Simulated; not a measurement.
Step 2 of the relaxation of N interstitial in bcc Ta, charge 0: positions (Å) and forces (eV/Å). Calculation: PBE, PAW (plane waves to 420 eV). 4×4×4 shifted k-points, no spin polarisation. The relaxation began from host sites. No random moves were made, so the site's symmetry is held. Other starts of this defect can end lower.

```
55
Lattice="9.9571 0.0000 0.0000 0.0000 9.9571 0.0000 0.0000 0.0000 9.9571" Properties=species:S:1:pos:R:3:forces:R:3 pbc="T T T"
Ta    -0.0214    -0.0119    -0.0067    0.1011    0.1264    0.0686
Ta     1.5572     1.7567     1.6595   -0.4793   -0.0850    0.0000
Ta    -0.0214    -0.0119     3.3257    0.1011    0.1264   -0.0686
Ta     1.6528     1.6714     4.9999    0.0686   -0.1264   -0.1011
Ta    -0.0177    -0.0030     6.6381    0.0233    0.0668    0.0000
Ta     1.6528     1.6714     8.2762    0.0686   -0.1264    0.1011
Ta    -0.0444     3.3553    -0.0478    0.1409   -0.1431    0.1306
Ta     1.6467     4.9723     1.6595    0.1009    0.0574    0.0000
Ta    -0.0444     3.3553     3.3669    0.1409   -0.1431   -0.1306
Ta     1.6645     4.9894     4.9799   -0.1312    0.1703    0.1812
Ta    -0.0037     3.3189     6.6381    0.0120   -0.0371    0.0000
Ta     1.6645     4.9894     8.2962   -0.1312    0.1703   -0.1812
Ta    -0.0014     6.6272     0.0050   -0.1812   -0.1703   -0.1312
Ta     1.5235     8.1579     1.6595    0.5901    0.7941    0.0000
Ta    -0.0014     6.6272     3.3140   -0.1812   -0.1703    0.1312
Ta     1.6117     8.2613     5.0230    0.1306    0.1431   -0.1409
Ta    -0.0027     6.6360     6.6381   -0.0170   -0.0729    0.0000
Ta     1.6117     8.2613     8.2531    0.1306    0.1431    0.1409
Ta     3.3190    -0.0972    -0.1024    0.0000    0.0850   -0.4793
Ta     5.0809     1.7567     1.6595    0.4793   -0.0850    0.0000
Ta     3.3190    -0.0972     3.4214    0.0000    0.0850    0.4793
Ta     4.9853     1.6714     4.9999   -0.0686   -0.1264   -0.1011
Ta     3.3190    -0.0081     6.6381    0.0000    0.0354    0.0000
Ta     4.9853     1.6714     8.2762   -0.0686   -0.1264    0.1011
Ta     3.3190     3.4587    -0.1360    0.0000   -0.7941    0.5901
Ta     4.9914     4.9723     1.6595   -0.1009    0.0574    0.0000
Ta     3.3190     3.4587     3.4551    0.0000   -0.7941   -0.5901
Ta     4.9736     4.9894     4.9799    0.1312    0.1703    0.1812
Ta     3.3190     3.3178     6.6381    0.0000   -0.0908    0.0000
Ta     4.9736     4.9894     8.2962    0.1312    0.1703   -0.1812
Ta     3.3190     6.6443    -0.0128    0.0000   -0.0574    0.1009
Ta     5.1146     8.1579     1.6595   -0.5901    0.7941    0.0000
Ta     3.3190     6.6443     3.3319    0.0000   -0.0574   -0.1009
Ta     5.0264     8.2613     5.0230   -0.1306    0.1431   -0.1409
Ta     3.3190     6.6472     6.6381    0.0000   -0.0240    0.0000
Ta     5.0264     8.2613     8.2531   -0.1306    0.1431    0.1409
Ta     6.6594    -0.0119    -0.0067   -0.1011    0.1264    0.0686
Ta     8.2976     1.6677     1.6595    0.0000   -0.0354    0.0000
Ta     6.6594    -0.0119     3.3257   -0.1011    0.1264   -0.0686
Ta     8.2976     1.6625     4.9963    0.0000   -0.0668   -0.0233
Ta     6.6558    -0.0030     6.6381   -0.0233    0.0668    0.0000
Ta     8.2976     1.6625     8.2798    0.0000   -0.0668    0.0233
Ta     6.6825     3.3553    -0.0478   -0.1409   -0.1431    0.1306
Ta     8.2976     4.9694     1.6595    0.0000    0.0240    0.0000
Ta     6.6825     3.3553     3.3669   -0.1409   -0.1431   -0.1306
Ta     8.2976     4.9806     4.9812    0.0000    0.0729    0.0170
Ta     6.6418     3.3189     6.6381   -0.0120   -0.0371    0.0000
Ta     8.2976     4.9806     8.2949    0.0000    0.0729   -0.0170
Ta     6.6394     6.6272     0.0050    0.1812   -0.1703   -0.1312
Ta     8.2976     8.2988     1.6595    0.0000    0.0908    0.0000
Ta     6.6394     6.6272     3.3140    0.1812   -0.1703    0.1312
Ta     8.2976     8.2977     4.9823    0.0000    0.0371   -0.0120
Ta     6.6407     6.6360     6.6381    0.0170   -0.0729    0.0000
Ta     8.2976     8.2977     8.2939    0.0000    0.0371    0.0120
N      3.3190     0.8298     1.6595    0.0000    0.0000    0.0000
```

The cell's energy here lies 0.31 eV above the relaxed end, reached after 5 steps.
